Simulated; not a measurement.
Effect of In on a B site, symmetric start on BN

Base system: a 16-atom supercell of BN in the zinc blende structure (space group F-43m, No. 216; a = 3.610 Å) at its relaxed geometry.

Modification: a neutral In on a B site, symmetric start, atoms relaxed at fixed cell.

Level of theory: r2SCAN (plane waves to 500 eV, PAW, no spin-orbit coupling). k-mesh 6×6×6 (Γ-centred); smearing 0.01 eV (Fermi–Dirac).

```json
[
 {"quantity": "pressure", "base": "0.0 GPa", "changed": "82.5 GPa", "shift": "+82.5 GPa"},
 {"quantity": "energy gained by relaxation", "base": "–", "changed": "13.84 eV", "shift": "–"},
 {"quantity": "largest displacement of a host atom from its site in the perfect cell", "base": "–", "changed": "0.24 Å", "shift": "–"},
 {"quantity": "mean distance from the defect site to its nearest host atoms", "base": "1.56 Å", "changed": "1.80 Å", "shift": "+0.24 Å"}
]
```

Other magnetic orders, which the real material may have, were not ruled out. The cell is small, so the values are those of an ordered compound at a high defect concentration; dilute-limit values will differ. The defect started on the symmetric site and kept its symmetry, so it may sit on a saddle. Starting moments died away, wholly or in part, for In on a B site; another magnetic solution may exist. The defect cell is spin-polarised and ends with 0.0 μB.

The program is an electronic-structure code.
